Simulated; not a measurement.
Starting geometry of a relaxation of a model of amorphous alumina (Al72O108), as a machine-learned potential (CHGNet) left it. It is a model cell: composition and starting density were chosen by hand, and all elements were melted together.

```yaml
crystal:
  lattice:
    - [12.83154, 0.00000, 0.00000]
    - [0.00000, 12.83154, 0.00000]
    - [0.00000, 0.00000, 12.83154]
  atoms:
    - { symbol: Al, position: [0.32201, 0.78507, 0.70685] }
    - { symbol: Al, position: [0.53728, 0.27975, 0.36596] }
    - { symbol: Al, position: [0.15111, 0.88988, 0.32278] }
    - { symbol: Al, position: [0.51140, 0.86678, 0.81143] }
    - { symbol: Al, position: [0.39113, 0.41746, 0.81426] }
    - { symbol: Al, position: [0.08678, 0.70783, 0.36085] }
    - { symbol: Al, position: [0.38685, 0.16169, 0.46793] }
    - { symbol: Al, position: [0.84028, 0.17317, 0.05824] }
    - { symbol: Al, position: [0.32984, 0.72473, 0.28174] }
    - { symbol: Al, position: [0.05479, 0.02230, 0.00424] }
    - { symbol: Al, position: [0.12587, 0.14823, 0.43750] }
    - { symbol: Al, position: [0.69472, 0.12564, 0.44374] }
    - { symbol: Al, position: [0.57223, 0.94540, 0.37982] }
    - { symbol: Al, position: [0.15707, 0.07057, 0.22211] }
    - { symbol: Al, position: [0.97550, 0.77312, 0.70270] }
    - { symbol: Al, position: [0.61462, 0.68350, 0.59213] }
    - { symbol: Al, position: [0.89343, 0.58413, 0.98936] }
    - { symbol: Al, position: [0.78241, 0.31509, 0.31477] }
    - { symbol: Al, position: [0.43423, 0.83513, 0.49696] }
    - { symbol: Al, position: [0.75609, 0.44369, 0.54161] }
    - { symbol: Al, position: [0.81573, 0.34045, 0.87402] }
    - { symbol: Al, position: [0.87314, 0.70321, 0.32930] }
    - { symbol: Al, position: [0.59723, 0.38251, 0.95699] }
    - { symbol: Al, position: [0.80512, 0.82727, 0.53596] }
    - { symbol: Al, position: [0.54324, 0.07568, 0.59537] }
    - { symbol: Al, position: [0.43750, 0.24877, 0.95853] }
    - { symbol: Al, position: [0.76164, 0.87822, 0.82539] }
    - { symbol: Al, position: [0.72314, 0.79168, 0.05773] }
    - { symbol: Al, position: [0.18940, 0.47502, 0.91825] }
    - { symbol: Al, position: [0.38622, 0.44004, 0.06603] }
    - { symbol: Al, position: [0.93459, 0.82001, 0.93820] }
    - { symbol: Al, position: [0.70215, 0.11153, 0.85589] }
    - { symbol: Al, position: [0.34063, 0.27987, 0.20907] }
    - { symbol: Al, position: [0.49474, 0.59166, 0.44750] }
    - { symbol: Al, position: [0.48712, 0.09711, 0.20256] }
    - { symbol: Al, position: [0.92391, 0.24782, 0.47846] }
    - { symbol: Al, position: [0.10693, 0.93331, 0.54772] }
    - { symbol: Al, position: [0.23527, 0.51549, 0.28663] }
    - { symbol: Al, position: [0.71066, 0.54755, 0.91086] }
    - { symbol: Al, position: [0.75961, 0.89917, 0.30124] }
    - { symbol: Al, position: [0.79093, 0.41724, 0.09364] }
    - { symbol: Al, position: [0.36703, 0.93673, 0.25351] }
    - { symbol: Al, position: [0.27853, 0.11612, 0.06418] }
    - { symbol: Al, position: [0.18275, 0.35087, 0.69916] }
    - { symbol: Al, position: [0.95137, 0.88539, 0.19396] }
    - { symbol: Al, position: [0.45973, 0.50711, 0.26349] }
    - { symbol: Al, position: [0.48939, 0.62915, 0.80476] }
    - { symbol: Al, position: [0.04489, 0.43477, 0.11912] }
    - { symbol: Al, position: [0.55323, 0.48118, 0.62689] }
    - { symbol: Al, position: [0.32101, 0.99264, 0.66640] }
    - { symbol: Al, position: [0.99540, 0.23769, 0.73700] }
    - { symbol: Al, position: [0.15901, 0.59534, 0.70879] }
    - { symbol: Al, position: [0.91030, 0.01615, 0.42932] }
    - { symbol: Al, position: [0.39332, 0.20954, 0.70593] }
    - { symbol: Al, position: [0.12928, 0.91251, 0.78444] }
    - { symbol: Al, position: [0.11159, 0.69950, 0.92592] }
    - { symbol: Al, position: [0.97186, 0.23148, 0.24032] }
    - { symbol: Al, position: [0.46362, 0.83888, 0.04981] }
    - { symbol: Al, position: [0.68142, 0.49900, 0.31443] }
    - { symbol: Al, position: [0.15738, 0.50216, 0.49160] }
    - { symbol: Al, position: [0.95191, 0.42560, 0.60470] }
    - { symbol: Al, position: [0.95031, 0.62096, 0.55361] }
    - { symbol: Al, position: [0.64794, 0.70626, 0.26107] }
    - { symbol: Al, position: [0.19394, 0.13642, 0.83950] }
    - { symbol: Al, position: [0.34946, 0.38802, 0.51785] }
    - { symbol: Al, position: [0.30384, 0.65103, 0.05897] }
    - { symbol: Al, position: [0.43639, 0.03842, 0.86976] }
    - { symbol: Al, position: [0.61794, 0.30842, 0.73190] }
    - { symbol: Al, position: [0.54537, 0.62037, 0.04596] }
    - { symbol: Al, position: [0.63300, 0.02347, 0.02950] }
    - { symbol: Al, position: [0.81194, 0.06125, 0.64509] }
    - { symbol: Al, position: [0.04707, 0.26211, 0.98569] }
    - { symbol: O, position: [0.25094, 0.42544, 0.42658] }
    - { symbol: O, position: [0.63048, 0.56152, 0.51766] }
    - { symbol: O, position: [0.37853, 0.12173, 0.96527] }
    - { symbol: O, position: [0.80538, 0.30497, 0.01216] }
    - { symbol: O, position: [0.60290, 0.08941, 0.14056] }
    - { symbol: O, position: [0.76346, 0.62708, 0.28752] }
    - { symbol: O, position: [0.75397, 0.42951, 0.40672] }
    - { symbol: O, position: [0.74285, 0.40776, 0.21879] }
    - { symbol: O, position: [0.37996, 0.55354, 0.80541] }
    - { symbol: O, position: [0.04492, 0.02892, 0.46329] }
    - { symbol: O, position: [0.42839, 0.29479, 0.45596] }
    - { symbol: O, position: [0.60472, 0.88379, 0.05107] }
    - { symbol: O, position: [0.20983, 0.72865, 0.00806] }
    - { symbol: O, position: [0.19476, 0.48377, 0.62873] }
    - { symbol: O, position: [0.37676, 0.03646, 0.14277] }
    - { symbol: O, position: [0.85136, 0.52926, 0.60252] }
    - { symbol: O, position: [0.90158, 0.74886, 0.58845] }
    - { symbol: O, position: [0.57425, 0.60026, 0.31576] }
    - { symbol: O, position: [0.28403, 0.51666, 0.01253] }
    - { symbol: O, position: [0.06768, 0.95178, 0.23444] }
    - { symbol: O, position: [0.48495, 0.52238, 0.12581] }
    - { symbol: O, position: [0.49861, 0.71343, 0.51556] }
    - { symbol: O, position: [0.79755, 0.83630, 0.17569] }
    - { symbol: O, position: [0.77394, 0.65573, 0.98673] }
    - { symbol: O, position: [0.72970, 0.23627, 0.80118] }
    - { symbol: O, position: [0.67698, 0.41206, 0.84499] }
    - { symbol: O, position: [0.58032, 0.05465, 0.89978] }
    - { symbol: O, position: [0.69383, 0.00767, 0.36879] }
    - { symbol: O, position: [0.68725, 0.09031, 0.58266] }
    - { symbol: O, position: [0.39217, 0.82540, 0.17256] }
    - { symbol: O, position: [0.97954, 0.75853, 0.25613] }
    - { symbol: O, position: [0.43700, 0.90685, 0.92880] }
    - { symbol: O, position: [0.58190, 0.60716, 0.91056] }
    - { symbol: O, position: [0.98096, 0.68745, 0.97715] }
    - { symbol: O, position: [0.31565, 0.09784, 0.77667] }
    - { symbol: O, position: [0.03414, 0.36801, 0.69448] }
    - { symbol: O, position: [0.39279, 0.27392, 0.83062] }
    - { symbol: O, position: [0.09048, 0.40773, 0.98753] }
    - { symbol: O, position: [0.44300, 0.49176, 0.53682] }
    - { symbol: O, position: [0.88393, 0.96523, 0.30201] }
    - { symbol: O, position: [0.53758, 0.19326, 0.69291] }
    - { symbol: O, position: [0.55045, 0.41445, 0.32092] }
    - { symbol: O, position: [0.26041, 0.15712, 0.42348] }
    - { symbol: O, position: [0.63815, 0.83050, 0.81818] }
    - { symbol: O, position: [0.05482, 0.88334, 0.66829] }
    - { symbol: O, position: [0.94809, 0.27896, 0.86559] }
    - { symbol: O, position: [0.76568, 0.01227, 0.77323] }
    - { symbol: O, position: [0.91760, 0.30404, 0.34681] }
    - { symbol: O, position: [0.29703, 0.61962, 0.19279] }
    - { symbol: O, position: [0.17496, 0.19933, 0.96258] }
    - { symbol: O, position: [0.62826, 0.70008, 0.12413] }
    - { symbol: O, position: [0.26317, 0.89462, 0.77038] }
    - { symbol: O, position: [0.07236, 0.15515, 0.29840] }
    - { symbol: O, position: [0.16950, 0.59879, 0.39112] }
    - { symbol: O, position: [0.67606, 0.47202, 0.03222] }
    - { symbol: O, position: [0.38876, 0.59731, 0.35231] }
    - { symbol: O, position: [0.38069, 0.82703, 0.36875] }
    - { symbol: O, position: [0.53818, 0.13777, 0.45723] }
    - { symbol: O, position: [0.57475, 0.60320, 0.69863] }
    - { symbol: O, position: [0.67501, 0.23985, 0.36246] }
    - { symbol: O, position: [0.30867, 0.30738, 0.63247] }
    - { symbol: O, position: [0.79882, 0.86115, 0.96155] }
    - { symbol: O, position: [0.24173, 0.40044, 0.81750] }
    - { symbol: O, position: [0.13472, 0.21730, 0.74645] }
    - { symbol: O, position: [0.85325, 0.95861, 0.54964] }
    - { symbol: O, position: [0.24151, 0.68965, 0.67013] }
    - { symbol: O, position: [0.65927, 0.38601, 0.62057] }
    - { symbol: O, position: [0.50206, 0.39760, 0.72707] }
    - { symbol: O, position: [0.80588, 0.80425, 0.39904] }
    - { symbol: O, position: [0.10841, 0.83534, 0.44461] }
    - { symbol: O, position: [0.62578, 0.83352, 0.30843] }
    - { symbol: O, position: [0.85854, 0.33728, 0.55856] }
    - { symbol: O, position: [0.16718, 0.03406, 0.08331] }
    - { symbol: O, position: [0.24548, 0.98558, 0.29862] }
    - { symbol: O, position: [0.46254, 0.41993, 0.94668] }
    - { symbol: O, position: [0.03126, 0.64413, 0.67548] }
    - { symbol: O, position: [0.57406, 0.25196, 0.97156] }
    - { symbol: O, position: [0.05538, 0.24137, 0.50699] }
    - { symbol: O, position: [0.97208, 0.13509, 0.01722] }
    - { symbol: O, position: [0.84579, 0.49060, 0.89458] }
    - { symbol: O, position: [0.43344, 0.70129, 0.02077] }
    - { symbol: O, position: [0.34351, 0.42078, 0.22909] }
    - { symbol: O, position: [0.75484, 0.08942, 0.98649] }
    - { symbol: O, position: [0.46979, 0.98026, 0.73898] }
    - { symbol: O, position: [0.06726, 0.81016, 0.85518] }
    - { symbol: O, position: [0.52852, 0.93877, 0.50979] }
    - { symbol: O, position: [0.69297, 0.78918, 0.59631] }
    - { symbol: O, position: [0.19415, 0.76699, 0.28282] }
    - { symbol: O, position: [0.91301, 0.15015, 0.67163] }
    - { symbol: O, position: [0.20124, 0.01260, 0.60061] }
    - { symbol: O, position: [0.37269, 0.30101, 0.07337] }
    - { symbol: O, position: [0.84285, 0.13757, 0.44943] }
    - { symbol: O, position: [0.01987, 0.29838, 0.12815] }
    - { symbol: O, position: [0.13901, 0.58572, 0.84963] }
    - { symbol: O, position: [0.98325, 0.90650, 0.04430] }
    - { symbol: O, position: [0.96602, 0.65508, 0.41826] }
    - { symbol: O, position: [0.10936, 0.02295, 0.86815] }
    - { symbol: O, position: [0.88170, 0.81244, 0.79757] }
    - { symbol: O, position: [0.39595, 0.10318, 0.59538] }
    - { symbol: O, position: [0.24379, 0.18696, 0.18363] }
    - { symbol: O, position: [0.44111, 0.75564, 0.77188] }
    - { symbol: O, position: [0.12382, 0.47990, 0.21554] }
    - { symbol: O, position: [0.84375, 0.19879, 0.19423] }
    - { symbol: O, position: [0.91271, 0.49361, 0.09554] }
    - { symbol: O, position: [0.47688, 0.00350, 0.30447] }
    - { symbol: O, position: [0.02420, 0.49554, 0.51459] }
    - { symbol: O, position: [0.45670, 0.22088, 0.26167] }
    - { symbol: O, position: [0.35303, 0.86623, 0.59907] }
```

The numbers are results of PBE, scalar-relativistic without spin-orbit coupling (plane waves to 420 eV, PAW), not measurements. Sampling: the zone centre alone; Fermi-Dirac width 0.02 eV; no spin polarisation. The cell may change its shape at fixed volume.

Cut-offs for bonds: Al-Al 2.66 Å, Al-O 2.26 Å, O-O 1.58 Å. Two cations that share two anions don't count as bonded, nor two that share one unless they lie closer than Al-Al 2.59 Å.

Task: What does the relaxation do?

Result: The energy falls by 6 meV/atom in 26 steps, and the largest force component goes from 0.36 to 0.027 eV/Å. Self-consistency was reached. Stress components of up to 0.2 GPa stay. Mean coordination at one set of cut-offs (metal atoms count anions alone where O, N, F or Cl are present): Al 4.43 to 4.44, O 2.95 to 2.96.

Task: Which 12 atoms move most, and how (Å, apart from the cell's own change and a common shift)?

Result: 
```csv
atom,dx,dy,dz
O121,0.73,0.38,-0.11
Al42,-0.01,0.55,-0.60
Al9,0.11,0.56,-0.37
Al46,-0.32,0.48,-0.33
O87,0.18,0.58,-0.22
Al38,-0.05,-0.05,0.61
O167,0.27,0.12,-0.51
O128,-0.23,-0.53,0.10
O114,0.00,0.17,0.55
O175,0.20,-0.48,-0.20
Al34,-0.05,-0.52,-0.05
O102,-0.07,0.40,-0.31
```
